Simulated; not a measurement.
AlB2-type AlB2, treated with PBE (PAW).

Run with plane-wave cutoff 520 eV, 24×24×20 k mesh (along the axes of the cell as run), Fermi–Dirac smearing of a width set by the program, scalar-relativistic PAW data made under PBE.

Computed at the level's own relaxed cell.

Hill averages of the elastic tensor: K = 183.8 GPa, G = 114.1 GPa. Volume 8.589 Å³/atom, mean atomic mass 16.201 u.

Problem. Work out the density, the sound velocities of a polycrystal and the elastic Debye temperature, and Pugh's ratio at this level.

Solution. ρ = 1.66054 × 16.201/8.589 = 3.132 g/cm³. v_l = √[(K + 4G/3)/ρ] = 10.357 km/s and v_t = √(G/ρ) = 6.036 km/s. The mean follows from 3/v_m³ = 1/v_l³ + 2/v_t³: v_m = 6.696 km/s. Θ_D = (ħ/k_B) v_m (6π²/V)^(1/3) = 76.38 K Å s/km × 6.696 × 1.9033 Å⁻¹ = 973 K, counting all atoms of the cell. K/G = 1.61, to be set beside Pugh's rough bound of 1.75 between brittle and ductile metals.

The program is a first-principles code.
